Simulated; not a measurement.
zinc blende GaAs, (111) cell, strained to InAs (held in plane at the lattice of InAs): strain +7.69 and +7.69 % in plane, -2.88 % along the normal after relaxing.

```
CELL_PARAMETERS angstrom
      4.37499     0.00000     0.00000
     -2.18749     3.78885     0.00000
      0.00000     0.00000     9.66522
ATOMIC_POSITIONS crystal
  Ga 0.00000 0.00000 0.99596
  As 0.00000 0.00000 0.25404
  Ga 0.33333 0.66667 0.32929
  As 0.33333 0.66667 0.58738
  Ga 0.66667 0.33333 0.66262
  As 0.66667 0.33333 0.92071
```

Levels used, each named beside its values: PBE (plane waves to 420 eV, PAW); r2SCAN (plane waves to 500 eV, PAW); PBE with spin-orbit coupling (plane waves to 420 eV, PAW); HSE06 (plane waves to 420 eV, PAW); HSE06 with spin-orbit coupling (plane waves to 420 eV, PAW). Geometries and values that name no level are of the first. Values not marked SOC have no spin–orbit coupling; PBE gaps are too small against experiment. Its k-point mesh 9×9×4, Fermi–Dirac width 0.01 eV. HSE06 ran on meshes of its own (6×6×2); its edges and gaps are taken over the mesh and over extra points off it, mostly where PBE has its edges.

All levels ran on one geometry.

```tsv
level	mesh	gap (eV)	valence edge over the mean potential (eV)	conduction edge (eV)
PBE	9×9×4	closed, bands overlapping by 0.3	–	–
r2SCAN	9×9×4	under 0.05	–	–
HSE06	6×6×2	0.26	0.59	0.85
PBE+SOC	9×9×4	closed, bands overlapping by 0.3	–	–
HSE06+SOC	6×6×2	0.18	0.67	0.85
```
